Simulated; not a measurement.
# (ZnTe)6/(CdTe)6 zinc blende (001) superlattice on CdTe -3.0%

A (001) superlattice of 6 double layers of ZnTe and 6 of CdTe (both in the zinc blende type), in-plane lattice that of CdTe strained by -3 %; the cell holds Zn6Te12Cd6. Offsets are the edge of CdTe less that of ZnTe.

All values below come from PBE (plane waves to 420 eV, PAW). No spin–orbit coupling; with elements this heavy it can move edges by tenths of an eV. Its k-point mesh 5×5×1, Fermi–Dirac width 0.01 eV.

| Quantity | Result |
|---|---|
| period | 38.33 Å |
| in-plane lattice vector | 4.539 Å |
| strain of bulk ZnTe held on this lattice, in plane and along the normal | +3.88 %, then -4.26 % |
| strain of bulk CdTe held on this lattice, in plane and along the normal | -2.99 %, then +3.80 % |
| PBE gap of the superlattice over the mesh and listed points off it | 0.72 eV |
| valence offset, CdTe less ZnTe (PBE) | -0.08 eV |
| conduction offset, CdTe less ZnTe (PBE) | -0.26 eV |

```
CELL_PARAMETERS angstrom
      4.53939     0.00000     0.00000
      0.00000     4.53939     0.00000
      0.00000     0.00000    38.33005
ATOMIC_POSITIONS crystal
  Zn 0.00000 0.00000 0.00326
  Te 0.50000 0.00000 0.04194
  Zn 0.50000 0.50000 0.08050
  Te 0.00000 0.50000 0.11907
  Zn 0.00000 0.00000 0.15760
  Te 0.50000 0.00000 0.19613
  Zn 0.50000 0.50000 0.23466
  Te 0.00000 0.50000 0.27319
  Zn 0.00000 0.00000 0.31176
  Te 0.50000 0.00000 0.35032
  Zn 0.50000 0.50000 0.38900
  Te 0.00000 0.50000 0.42727
  Cd 0.00000 0.00000 0.47232
  Te 0.50000 0.00000 0.51705
  Cd 0.50000 0.50000 0.56183
  Te 0.00000 0.50000 0.60659
  Cd 0.00000 0.00000 0.65136
  Te 0.50000 0.00000 0.69613
  Cd 0.50000 0.50000 0.74090
  Te 0.00000 0.50000 0.78567
  Cd 0.00000 0.00000 0.83043
  Te 0.50000 0.00000 0.87521
  Cd 0.50000 0.50000 0.91994
  Te 0.00000 0.50000 0.96499
```
